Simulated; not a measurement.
Reference: Si (P6_3/mmc), r2SCAN with spin-orbit coupling, rigid bands (plane waves, PAW); axes and stresses refer to this cell.

```xyz
4
Lattice="3.8249 0.0000 0.0000 -1.9125 3.3125 0.0000 0.0000 0.0000 6.3237" Properties=species:S:1:pos:R:3 pbc="T T T"
Si     0.0000     2.2083     0.0031
Si     1.9125     1.1042     3.1650
Si     0.0000     2.2083     2.3683
Si     1.9125     1.1042     5.5302
```

The Seebeck coefficient, n-type 1e19 cm⁻³ is -304 μV/K. The electron mass along z is 1.12 mₑ. The hole mass along x is 0.38 mₑ.

### Question
Change: biaxial stress in the c plane of -5.4 GPa (compression positive). What happens to Seebeck coefficient, n-type 1e19 cm⁻³, electron mass along z, hole mass along x?

### Answer
Seebeck coefficient, n-type 1e19 cm⁻³ moves little, to -304 μV/K; electron mass along z moves little, to 1.07 mₑ; hole mass along x goes up to 0.42 mₑ.

### Question
Change: biaxial stress in the c plane of 3.6 GPa (compression positive). What happens to Seebeck coefficient, n-type 1e19 cm⁻³, electron mass along z, hole mass along x?

### Answer
Seebeck coefficient, n-type 1e19 cm⁻³ goes up in size to -314 μV/K; electron mass along z moves little, to 1.13 mₑ; hole mass along x moves little, to 0.37 mₑ.

### Question
Change: hydrostatic pressure of 3.6 GPa (compression positive). What happens to Seebeck coefficient, n-type 1e19 cm⁻³, electron mass along z, hole mass along x?

### Answer
Seebeck coefficient, n-type 1e19 cm⁻³ moves little, to -301 μV/K; electron mass along z moves little, to 1.09 mₑ; hole mass along x moves little, to 0.38 mₑ.

### Question
Change: hydrostatic pressure of 7.2 GPa (compression positive). What happens to Seebeck coefficient, n-type 1e19 cm⁻³, electron mass along z, hole mass along x?

### Answer
Seebeck coefficient, n-type 1e19 cm⁻³ moves little, to -299 μV/K; electron mass along z moves little, to 1.08 mₑ; hole mass along x moves little, to 0.37 mₑ.

### Question
Change: uniaxial stress along a of 3.6 GPa (compression positive). What happens to Seebeck coefficient, n-type 1e19 cm⁻³, electron mass along z, hole mass along x?

### Answer
Seebeck coefficient, n-type 1e19 cm⁻³ decreases in size to -271 μV/K; electron mass along z moves little, to 1.12 mₑ; hole mass along x shrinks to 0.151 mₑ.

### Question
Change: uniaxial stress along c of -1.8 GPa (compression positive). What happens to Seebeck coefficient, n-type 1e19 cm⁻³, electron mass along z, hole mass along x?

### Answer
Seebeck coefficient, n-type 1e19 cm⁻³ moves little, to -309 μV/K; electron mass along z moves little, to 1.15 mₑ; hole mass along x moves little, to 0.38 mₑ.

Masses are for dilute carriers at 300 K, harmonic means over directions unless an axis is named. Seebeck coefficients are for the stated density at 300 K, with one relaxation time for all states and whether or not that doping can be reached. Stresses and pressures are the targets of the relaxation. The k-mesh has 6 divisions along c under hydrostatic pressure and under the biaxial stress of -5.4 GPa, and 4 otherwise, so changes of a few hundredths in the electron mass along z may come from the mesh.  The structure type is held under load, also where the real crystal would transform.

Si (P6_3/mmc) is not the form stable at room temperature and pressure; it is a metastable, high-pressure, high- or low-temperature or hypothetical form.
